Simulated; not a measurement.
Base system: CuI in the zinc blende structure (space group F-43m, No. 216; a = 6.079 Å). Axes: x, y, z lie along the cube axes.

Level of theory: PBE/PAW, scalar-relativistic without spin-orbit coupling.

Base values:

The valley order is Γ 1.10 eV; L along ⟨111⟩ 2.13 eV.

It is then changed as follows: tensor shear ε_xy = +0.86 % (engineering shear γ = 0.0172); the atoms relax in the strained cell.

**Question.** What happens to the valley order, stress and energy relative to the base?

**Answer.** The valley order (the lowest conduction-band minima on the path, energy above the VBM, named in the base's zone) changes from Γ 1.10 eV; L along ⟨111⟩ 2.13 eV to Γ 1.09 eV; L along [1-11] 2.07 eV; L along [11-1] 2.18 eV; the stress (xx, yy, zz, yz, xz, xy; compression positive) amounts to (-0.01, -0.01, -0.01, 0.00, 0.00, -0.37) GPa; the energy goes up by 0.6 meV/atom.

With I present, leaving out spin-orbit coupling can change the band edges. The levels and masses belong to the bands next to the band gap. Stability against distortions was not tested. All final runs are without spin polarisation.
